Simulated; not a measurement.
Rock-salt LaN

All values below come from r²SCAN-D4 (plane waves, PAW).

Run with plane-wave cutoff 500 eV, 14×14×14 k mesh, Fermi–Dirac smearing 0.05 eV, scalar-relativistic PAW data made under PBE.

Cell: relaxed at this level.

```yaml
volume_per_atom: 18.51 Å³/atom
lattice_parameter_a: 5.291 Å
band_gap: 0.16 eV (on the SCF k mesh)
```

Spin–orbit coupling is not included.

Computed values are for the static lattice.

Computing time: about 21 core-seconds (a rough figure).
